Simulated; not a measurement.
WSe2 as a film of three layers with vacuum between its periodic images, not the bulk crystal (P-6m2, No. 187, 9 atoms in the cell; start mp-1025572; a measured phase of this formula has another space group), treated with PBEsol (PAW).

Settings: plane-wave cutoff 520 eV, 12×12×2 k mesh (along the axes of the cell as run), Fermi–Dirac smearing 0.01 eV, no spin polarisation, scalar-relativistic PAW data made under PBE.

Cell (relaxed at this level):

```
CELL_PARAMETERS angstrom
      3.27084     0.00000     0.00000
     -1.63542     2.83263     0.00000
      0.00000     0.00000    29.18185
ATOMIC_POSITIONS crystal
  W  0.66667 0.33333 0.00000
  W  0.33333 0.66667 0.77345
  W  0.33333 0.66667 0.22655
  Se 0.33333 0.66667 0.05737
  Se 0.33333 0.66667 0.94263
  Se 0.66667 0.33333 0.83084
  Se 0.66667 0.33333 0.16916
  Se 0.66667 0.33333 0.28385
  Se 0.66667 0.33333 0.71615
```

Task: Estimate the band gap, smallest direct gap on the k points sampled and Γ–Γ gap that the calculation returns.

Result: 
band gap: 1.23 eV
smallest direct gap on the k points sampled: 1.63 eV
Γ–Γ gap: 2.89 eV

Note: the level has no dispersion term, so the spacing of the three layers within the film can rest on weak binding.

Spin–orbit coupling is not included.

Static lattice: no zero-point or thermal effects.

A start named mp-… is a Materials Project structure, which need not be a measured phase.

The program is a code for electronic structure.
